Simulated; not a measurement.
## Mg3Sb2: alloy series

Consider Mg$_{3}$Sb$_{2}$ (space group P-3m1, No. 164; a = 4.596 Å, c = 7.272 Å).

The other end (x = 1) is Mg$_{3}$Te$_{2}$ (space group P-3m1, No. 164; a hypothetical phase, not in the database extracts checked): 38.08 Å³/atom, gap 0.58 eV; this end may not be an ambient phase. Its c axis grew from 7.21 to 10.27 Å on relaxing, so negative volume deviations in the table largely reflect this swollen end, not a contraction of the alloy.

Te replaces a fraction x of Sb; each row is one arrangement (x, atoms in the cell, starting space group or random), fully relaxed.

Level of theory: PBE, spin-orbit coupling left out.

Notes on the quantities. mixing energy: to 0.01 eV only: unlike meshes or grids; against an end that may be hypothetical; deviation of the volume from the linear: Vegard-type) interpolation.

```json
[
 {"change": "base", "mixing energy": "–", "deviation of the volume from the linear": "–", "shortest interatomic distance": "2.847 Å"},
 {"change": "x(Te) = 0.25, 10 atoms, Cm", "mixing energy": "-0.02 eV/atom", "deviation of the volume from the linear": "?", "shortest interatomic distance": "?"},
 {"change": "x(Te) = 0.5, 10 atoms, P-3m1", "mixing energy": "+0.01 eV/atom", "deviation of the volume from the linear": "-12.9 %", "shortest interatomic distance": "2.845 Å"},
 {"change": "x(Te) = 0.75, 10 atoms, P3m1", "mixing energy": "+0.01 eV/atom", "deviation of the volume from the linear": "-7.6 %", "shortest interatomic distance": "2.829 Å"}
]
```

Problem. Complete the table.

Solution. 
- x(Te) = 0.25, 10 atoms, Cm, deviation of the volume from the linear: -7.4 %
- x(Te) = 0.25, 10 atoms, Cm, shortest interatomic distance: 2.839 Å

Each cell is one ordered arrangement of few atoms, which overstates ordering effects compared with a random alloy. With Sb and Te present, leaving out spin-orbit coupling can change the band edges. Stability against distortions was not tested. All final runs are without spin polarisation. An odd electron count without spin: Mg6Sb3Te and Mg6SbTe3. Mg3Te2 changed shape or symmetry markedly on relaxing and may have left the parent's structure type. A zero or small gap of Mg3Sb2 can be the functional's error rather than a property of the material.
